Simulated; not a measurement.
**BP (R3m): band-edge transport data**

Given:

```
CELL_PARAMETERS angstrom
     -0.07541     2.27969     2.27969
      2.27969    -0.07541     2.27969
      2.27969     2.27969    -0.07541
ATOMIC_POSITIONS crystal
  B  0.99873 0.99873 0.99873
  P  0.25127 0.25127 0.25127
```

Computed with PBE with spin-orbit coupling, rigid bands (plane waves, PAW). Condition of this run: biaxial stress in (111) of -16 GPa (compression positive) (the target of the relaxation). How the cell was made: cell and atoms relaxed with PBEsol, then loaded as said.

- band gap = 1.03 eV
- electron conductivity mass (300 K, dilute) = 0.37 mₑ
- hole conductivity mass (300 K, dilute) = 0.35 mₑ
- effective density of states N_c (300 K) = 7.4e19 cm⁻³
- effective density of states N_v (300 K) = 6.2e18 cm⁻³
- density-of-states mass, electrons = 2.1 mₑ
- density-of-states mass, holes = 0.39 mₑ
- Seebeck coefficient, n-type 1e19 cm⁻³, 300 K = -374 μV/K
- best n-type power factor at 300 K for τ = 10 fs (best axis; densities from 1e16 to 1e21 cm⁻³ tried, whether or not they can be reached) = 25 μW/(cm·K²) at 1e20 cm⁻³
- Seebeck coefficient, p-type 1e19 cm⁻³, 300 K = 192 μV/K

Rigid bands; masses and Seebeck coefficients take one relaxation time τ for all states and one kind of carrier; polarons and phonon drag are left out. Geometry: cell and atoms relaxed with PBEsol.
